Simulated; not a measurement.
# Response to strain in Be

Take Be in the hcp (Mg type) structure (space group P6_3/mmc, No. 194; a = 2.263 Å, c = 3.566 Å; relaxed with 0.1 eV smearing) as the base. Axes: x lies along a and z along c of the hexagonal cell.

Strains are applied to the cell and any free atomic positions relax.

All numbers come from PBE (plane waves to 420 eV, PAW, spin-orbit coupling left out).

Candidates:
(a) uniaxial strain ε_xx = +2.50 %
(b) uniaxial strain ε_xx = −1.50 %
(c) uniaxial strain ε_xx = −3.00 %
(d) uniaxial strain ε_xx = −1.00 %

Notes on the quantities. energy relative to the base: free energy F.

Question: Order them by energy relative to the base, lowest first.

Answer: (d) uniaxial strain ε_xx = −1.00 % (+0.8 meV/atom), (b) uniaxial strain ε_xx = −1.50 % (+1.9 meV/atom), (a) uniaxial strain ε_xx = +2.50 % (+4.4 meV/atom), (c) uniaxial strain ε_xx = −3.00 % (+7.7 meV/atom)

Whether these cells are dynamically stable was not tested.

The program is a code for electronic structure.
